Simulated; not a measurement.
# GaAs with two functionals, 4 layers

Take GaAs in the zinc blende structure (space group F-43m, No. 216; a = 5.7461 Å) as the base. Axes: x, y, z lie along the cube axes.

(Cell as relaxed with PBE.)

Levels (PAW, earlier PAW set): PBE (420 eV, no spin-orbit coupling); r2SCAN (500 eV, without spin-orbit coupling).

Each level relaxes its own structure.

| base | PBE | r2SCAN |
|---|---|---|
| volume per atom | 23.71 Å³ | 22.73 Å³ |
| lattice parameter a | 5.746 Å | 5.666 Å |
| band gap | 0.16 eV | 0.97 eV |

Perturbation: a free-standing slab of 4 layers (8 atoms, 2 a layer) is cut normal to [110], with 15 Å of vacuum and the in-plane cell held at bulk.

| quantity | PBE | r2SCAN |
|---|---|---|
| shift of the gap caused by the change | +0.93 eV | [?] |
| valence-band top at Γ (three highest levels, from the VBM) | 0.00, -0.51, -0.70 eV | [?] |
| excess energy per area of both faces (slab less bulk energy over the cell's area: twice a surface energy) | 1.11 J/m² | [?] |

### Question
What does r2SCAN give?

### Answer

- shift of the gap caused by the change, r2SCAN: +0.34 eV
- valence-band top at Γ (three highest levels, from the VBM), r2SCAN: 0.00, -0.54, -0.69 eV
- excess energy per area of both faces (slab less bulk energy over the cell's area: twice a surface energy), r2SCAN: 1.42 J/m²

PBE's shift of the gap caused by the change lies 0.583 eV above r2SCAN's; PBE's excess energy per area of both faces lies 0.31 J/m² below r2SCAN's. Neither level is exact; r2SCAN is the comparison here, not a measurement.

Slab and bulk use different k-meshes, which limits the precision of the excess energy. No phonon test of stability was made. A zero or small gap of GaAs can be the functional's error rather than a property of the material.
